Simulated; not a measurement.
OH on monolayer 1H WS2, one in a 3x3 cell, energies for each (79.2 Å²). Energies are against H2O(g) − ½ H2(g), without zero-point or thermal terms; each row is named by its start.

Calculation: PBE (plane waves to 420 eV, PAW).

Model: 29-atom slab, 2x2x1 mesh, Fermi-Dirac 0.01 eV, dipole correction, 1 atoms held, the rest relaxed; each run with such symmetry as its start has; spin-polarised, no spin-orbit, no U, no dispersion correction.

A negative adsorption energy means that the adsorbate is more stable on the surface than in its reference. Starts that drift may end in the same place. Heights count from the host atoms within 0.3 Å of the top one.

```
starting site            E_ads (eV)  height (Å)  nearest host atom (Å)  bonded to  change of the vacuum step (eV)  lateral drift (Å)  moment (μB)
-----------------------  ----------  ----------  ---------------------  ---------  ------------------------------  -----------------  -----------
top S                          2.59        1.89                 S 1.99          S                            0.10                0.6          1.0
over W at depth 1.6 Å          2.59        1.87                 S 1.99          S                            0.09                1.3          1.0
hollow S-S-S                   2.59        1.87                 S 1.99          S                            0.09                1.3          1.0
bridge S-S (span 3.2 Å)        2.59        1.87                 S 1.98          S                            0.09                1.3          1.0
```
